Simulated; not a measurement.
Input and output of a self-consistent single point for C (R-3m, 2 atoms in the cell) (unnamed code)

Computed with PBE (plane waves, PAW; the unnamed code).

The input file:

Unnamed-code input:
```yaml
crystal:
  lattice:
    - [0.000000, 1.792418, 1.792418]
    - [1.792418, 0.000000, 1.792418]
    - [1.792418, 1.792418, 0.000000]
  atoms:
    - { symbol: C, position: [0.008053, 0.008053, 0.008053] }
    - { symbol: C, position: [0.250000, 0.250000, 0.250000] }
basis:
  ecutwfc: 420.0
kpoints:
  mp_grid: { grid: [12, 12, 12] }
hamiltonian:
  xc: pbe
  pseudopotentials: { kind: paw }
scf:
  occupations: { method: fermi_dirac, width: 0.01 }
output:
  forces: true
  eigenvalues: true
  stress: true
```

Output, abridged:

```
WARN dft: RAYON_NUM_THREADS=1 ignored (pool sized by the plan → 1); use --threads N
Pseudopotentials: kind: paw
Pseudopotential: C, paw, valence charge 4
Crystal: 2 atoms, lattice volume = 11.517 Å³
Basis set: ecut = 420 eV, 229 PW (Γ), exchange–correlation on 36×36×36 points (8 copies of the dense FFT grid, shifted against one another)
Bands: 8, of which v1, the nominal top of the filled ones, is band 4 counted from 1 (3 counted from 0)
Symmetry: 12 space group operations
Space group: R-3m (ITA 166), of the structure as read, at distance tolerance 2.3e-5 Å
k-points: 189 of 1728
Initial density: superposition of atomic densities (neutral atoms: chi_scale 0, normalization atom), corrected by the library's trained network
Initial wavefunctions: pseudopotential atomic-orbital guess
Eigensolver: davidson
Functional: x = pbe(κ = 0.804, μ = 0.2195149727645171), c = pbe(β = 0.06672455060314922)
SCF iter   1: F=—  HF=-501.566057 eV  |F-HF|=—  |Δ(HF+E_count)|=         —  Δρ=1.97e-3  dr2=1.70e-4  ethr=1.77e-3  ⟨swp⟩=5.5  Hψ=10107  notcnv=0
all-band conjugate gradients solve this SCF's bands
preconditioner: auto → none
SCF iter   2: F=—  HF=-501.566115 eV  |F-HF|=—  |Δ(HF+E_count)|=   5.82e-5  Δρ=9.99e-4  dr2=4.31e-5  ethr=2.13e-6  ⟨swp⟩=2.5  Hψ=4453  notcnv=0
SCF iter   3: F=—  HF=-501.566158 eV  |F-HF|=—  |Δ(HF+E_count)|=   4.30e-5  Δρ=1.41e-4  dr2=1.49e-6  ethr=5.39e-7  ⟨swp⟩=2.0  Hψ=2995  notcnv=0
SCF iter   4: F=—  HF=-501.566158 eV  |F-HF|=—  |Δ(HF+E_count)|=   5.67e-7  Δρ=4.70e-5  dr2=1.16e-7  ethr=1.86e-8  ⟨swp⟩=2.0  Hψ=2267  notcnv=0
iter 5 did not close the SCF: its close was put off for the readings that it lacked (scf_convergence_deferred on its scf_iter line)
SCF iter   5: F=-501.566158 eV  HF=-501.566158 eV  |F-HF|=2.41e-11  |Δ(HF+E_count)|=   2.97e-8  Δρ=2.85e-6  dr2=5.96e-10  ethr=1.45e-9  ⟨swp⟩=2.4  Hψ=2330  notcnv=0
SCF iter   6: F=-501.566158 eV  HF=-501.566158 eV  |F-HF|=1.25e-12  |Δ(HF+E_count)|=  3.05e-11  Δρ=5.57e-7  dr2=2.68e-11  ethr=7.45e-12  ⟨swp⟩=1.0  Hψ=4589  notcnv=0
SCF 1 converged in 6 iterations: F = -501.566158 eV  dr2 = 2.68e-11
SCF converged after 6 iterations
Free energy (F): -501.566158 eV
Harris-Foulkes:  -501.566158 eV  (|F-HF|=1.25e-12)
Internal energy: -501.566158 eV  (E = F + TS)
E sigma→0 (E₀):  -501.566158 eV
Fermi energy:    15.304179 eV
--- Per-component energies (eV) ---
  E_band       = 33.235200
  E_kinetic    = 183.553238
  E_local      = -123.692937  (includes V_loc(G=0)·N_el)
  E_nonlocal   = 53.173652
  E_hartree    = 27.015304
  E_xc         = -97.165186
  E_vxc        = -120.606437  (∫ρ·V_xc dr)
  E_paw        = -198.360593  (= ΣΔE_a)
  E_vpaw       = -13.222988  (= ΣTr[D̂ρ^β])
  E_aug_tail   = 0.000019  (compensation charges beyond the density's cutoff)
  E_ewald      = -346.089654
  E_smearing   = -0.000000  (= −TS)
  E_closure    = -0.000000  (closes the sum)
  Σ components = -501.566158   (vs F -501.566158, Δ=0.00e0)
--- Forces (eV/Å), atoms counted from 1 ---
  atom   1  C     -1.13259666    -1.13259666    -1.13259666
  atom   2  C      1.13259666     1.13259666     1.13259666
  max |Σ_I F_I| component: 2.22e-16 eV/Å
--- Stress (GPa, compression-positive) ---
       -3.802246       1.407266       1.407266
        1.407266      -3.802246       1.407266
        1.407266       1.407266      -3.802246
  P = ⅓ Tr σ = -3.8022 GPa (-38.022 kbar)
  The stress holds the Pulay correction. Without it, at fixed plane waves, as pw.x and ABINIT print it: P = -4.8473 GPa
--- Band table (eV; the first three rows and the last of 189) ---
  k-point 0: bands = ["-8.2375", "12.1776", "13.4939", "13.4939", "18.1878", "18.1878", "19.3935", "25.9685"]
  k-point 1: bands = ["-8.0473", "11.6732", "12.4273", "13.1568", "18.5867", "18.8846", "19.8701", "26.1345"]
  k-point 2: bands = ["-7.4793", "9.4127", "11.4947", "12.4513", "19.4110", "19.9023", "20.8687", "26.6178"]
  k-point 188: bands = ["-2.3833", "-0.5411", "10.3691", "10.3691", "21.6286", "21.6286", "21.7471", "29.1055"]
```

The run converged in 6 iterations.

The starting cell has typed, rounded lattice constants, without a prior relaxation at this level. Its lattice was rescaled by up to half a per cent. One atom was moved a little off its site on purpose. With a pressure of about -4 GPa the cell is away from its equilibrium volume at this level. Forces in this geometry exceed 1 eV/Å. The unnamed code's pressure includes its estimate of the finite-basis (Pulay) stress. Without the estimate this run gives -4.85 GPa.
